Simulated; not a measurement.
Start from BP in the zinc blende structure (space group F-43m, No. 216; a = 4.520 Å). Axes: x, y, z lie along the cube axes.

Levels (PAW): PBEsol (420 eV, without spin-orbit coupling); HSE06 (420 eV, without spin-orbit coupling).

Its gap is 1.11 eV with PBEsol and 1.94 eV with HSE06.

It is then changed as follows: biaxial strain −0.91 %, plane normal [001], relaxed out of plane (Cartesian); in-plane vectors clamped, the third vector and the atoms free.

With PBEsol the gap becomes 0.99 eV.

Task: If the HSE06 correction stayed the same, what would the HSE06 gap be, and what does the HSE06 run give?

Result: A rigid correction of +0.83 eV gives 1.82 eV. The HSE06 run gives 1.82 eV, so the two effects roughly add.

Single points use the geometry relaxed with PBEsol. The hybrid gap comes from the SCF mesh plus the semilocal run's edge points and a few special points and is an upper bound. No phonon test of stability was made.
